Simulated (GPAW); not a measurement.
A relaxation of the atoms of cubic fluorite ZrO₂ (Fm-3m, 3 atoms in the cell; I4mm once the Zr atom is displaced) with GPAW.

Method of the run: PBE, GPAW PAW datasets PBE (gpaw-data 1.0.1) (plane waves; GPAW).

The change in words: one atom moved by 0.15 angstrom; optimizer: default → BFGS; fmax: default → 0.1 eV/Å. Reference geometry:
```
ZrO2
1.0
    0.00000     2.55773     2.55773
    2.55773     0.00000     2.55773
    2.55773     2.55773     0.00000
Zr O
1 2
Direct
  0.00000   0.00000   0.00000
  0.25000   0.25000   0.25000
  0.75000   0.75000   0.75000
```

Reference input (self-consistent single point, DFT PBE, plane waves, GPAW PAW datasets PBE (gpaw-data 1.0.1)): mode = pw; ecut = 900 eV; xc = PBE; kpts = 5 5 5; mesh shift (steps) = 0 0 0; occupations.name = fermi-dirac; occupations.width = 0.01 eV; nbands = -4; convergence.density = 1e-05 e/electron; convergence.bands = -2; symmetry.symmorphic = false; symmetry.tolerance = 0.0005. This run's input differs from it in these lines:

```diff
@@ -1,2 +1,3 @@
 from ase import Atoms
+from ase.optimize import BFGS
 from ase.units import GPa
@@ -8,3 +9,3 @@
                     [2.557725, 2.557725, 0.000000]],
-              positions=[[0.000000, 0.000000, 0.000000],
+              positions=[[-0.000000, -0.000000, 0.150000],
                          [1.278863, 1.278863, 1.278863],
@@ -25,2 +26,8 @@
 
+opt = BFGS(atoms, logfile='-')
+converged = opt.run(fmax=0.1, steps=40)
+print('Relaxation converged:', converged)
+print('Cell:', atoms.cell.cellpar().round(4))
+print(atoms.get_scaled_positions().round(5))
+
 energy = atoms.get_potential_energy()
```

Output (repeated stretches shortened):

```
     iter     time        total  log10-change:
                         energy   eigst   dens
iter:   1 --:--:--   -31.986965   +0.59
iter:   2 --:--:--   -30.852469   -0.47  -0.88
iter:   3 --:--:--   -27.855378   +0.27  -0.93
iter:   4 --:--:--   -28.003166   -0.93  -1.31
iter:   5 --:--:--   -28.263483   -1.33  -1.35
iter:   6 --:--:--   -28.017794   -0.40  -1.49
iter:   7 --:--:--   -28.053603   -1.21  -1.95
iter:   8 --:--:--   -28.000082   -2.57  -1.82
iter:   9 --:--:--   -27.965351   -2.07  -1.97
iter:  10 --:--:--   -27.965366   -2.90  -2.21
iter:  11 --:--:--   -27.966455c  -3.81  -2.25
iter:  12 --:--:--   -27.963807c  -1.70  -2.24
iter:  13 --:--:--   -27.958558c  -3.34  -2.41
iter:  14 --:--:--   -27.958120c  -3.41  -2.88
iter:  15 --:--:--   -27.958138c  -4.41  -3.86
iter:  16 --:--:--   -27.958171c  -4.80  -3.81
iter:  17 --:--:--   -27.958138c  -4.96  -3.44
iter:  18 --:--:--   -27.958137c  -5.32  -3.97
iter:  19 --:--:--   -27.958136c  -6.27  -4.31
iter:  20 --:--:--   -27.958137c  -6.03  -4.49
iter:  21 --:--:--   -27.958137c  -7.50c -4.22
iter:  22 --:--:--   -27.958137c  -6.04  -4.35
iter:  23 --:--:--   -27.958136c  -7.29  -4.48
iter:  24 --:--:--   -27.958136c  -7.56c -4.71
iter:  25 --:--:--   -27.958136c  -8.11c -5.33c
Converged after 25 iterations.

Dipole moment: (0.000006, 0.000006, -2.754601) |e|*Ang

Energy contributions relative to reference atoms: (reference = -101975.275837)

Kinetic:        +23.932917
Potential:      -28.144967
External:        +0.000000
XC:             -24.380092
Entropy (-ST):   -0.000000
Local:           +0.634006
SIC:             +0.000000
--------------------------
Free energy:    -27.958136
Extrapolated:   -27.958136

Showing only first 2 kpts
 Kpt  Band  Eigenvalues  Occupancy
  0    10      7.38832    2.00000
  0    11      7.38832    2.00000
  0    12     11.29002    0.00000
  0    13     11.74769    0.00000

  1    10      7.28919    2.00000
  1    11      7.41461    2.00000
  1    12     11.86929    0.00000
  1    13     12.15441    0.00000

Fermi level: 8.39658

Gap: 3.452 eV
Transition (v -> c):
   [... lines left out ...]
Direct gap: 3.902 eV
Atomic positions and initial magnetic moments
Free energy:    -27.968528
Fermi level: 8.39658
Gap: 3.461 eV
Direct gap: 3.890 eV
Atomic positions and initial magnetic moments
Free energy:    -28.005182
Fermi level: 8.39658
Gap: 3.502 eV
   [... lines left out ...]

BFGS:    3 --:--:--      -28.007277        0.022649
Relaxation converged: True
Cell: [ 3.6172  3.6172  3.6172 60.     60.     60.    ]
[[0.01058 0.01058 0.98942]
 [0.2594  0.2594  0.2406 ]
 [0.7594  0.7594  0.7406 ]]
Energy (eV): -28.007277
Stress tensor:
     0.010576     0.000000     0.000000
     0.000000     0.010576     0.000000
     0.000000     0.000000     0.010583
Stress (GPa, Voigt): [1.6944 1.6944 1.6955 0.     0.     0.    ]
```

The run converged. GPAW prints stress with tension positive. 

Summary of the result:
- Free energy E − TS (from the program's reference atoms) = -28.0073 eV
- Top of the valence band (on the code's own zero) = 7.77 eV
- Gap on the k-point mesh = 3.51 eV
- Largest force (vector length) = 0.023 eV/Å
- Relaxation steps = 3

At such cutoffs GPAW's stress carries a finite-basis (Pulay) error, which enters relaxed cells too; its log prints stress with tension positive.

The starting cell has typed, rounded lattice constants, without a prior relaxation at this level. Its lattice was rescaled by up to half a per cent. For this run, on top of that: one atom moved by 0.15 angstrom. The relaxation keeps the symmetry of its start, so its end need not be a minimum.

Cost on one core of a shared machine: roughly 2 min.
